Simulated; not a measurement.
## PtS2: axis ratio against pressure

PtS2 (1T layered, P-3m1, 17.264 Å³/atom and stress up to 0.01 GPa in the relaxed cell, c along z) under hydrostatic pressure, with the cell free. PBE-D3(BJ) in a plane-wave DFT program (PAW, default set), 420 eV, 15×15×10 Γ-centred mesh, Fermi-Dirac smearing 0.05 eV; ions are relaxed, or left where forces stay under 0.02 eV/Å, within the symmetry of each cell. Against the start cell, which lies near the measured one, the relaxed cell differs by -5.3 % in volume and -7.6 % in c; the values below rest on it.

Here P stands for pressure and y for c/a.

```csv
pressure (GPa),c/a
-1.0,1.339
0.0,1.299
0.3,1.291
0.7,1.281
1.5,1.265
3.0,?
```

Question: Fit y against P with a straight line, and predict the withheld value at P = 3.0.

Answer: Means: P 0.30000, y 1.2950. About the means, the sum of products is -0.10000 and the sum of squares of P is 3.3800; the slope is their ratio. Least squares gives y = 1.3039 - 0.02959·P. Residuals (row less fit): 0.0055, -0.0049, -0.0040, -0.0022, 0.0055; standard error 0.0059 (degrees of freedom: 3). At the withheld row, y = 1.3039 - 0.02959 × 3.0 = 1.2151. The calculation gives 1.244, 0.0289 above the prediction (30.4 % of the range of y with the withheld value included). The row lies outside the fitted rows, so this is an extrapolation. From the scatter of the fitted rows alone, a prediction at this place has a standard error of 0.0109, so the miss is 2.7 times that.

A polynomial of degree 2 through the 6 other runs of the series gives 1.299 there. This level leaves no gap over 0.05 eV at pressure 0.0, 0.3, 0.7, 1.5, 3.0 GPa. Spin-orbit coupling is left out, which can shift these values for the heavy elements here. Other structures, which can take over under pressure, weren't tried. Rows are the converged runs of the series near zero and its far end, less any whose ions stayed unrelaxed beside relaxed ones; series whose fitted rows scatter by over a few per cent of the range, as at a crossing or softening among them, aren't shown in this form. Most that stay on the fit to the last digits aren't either.
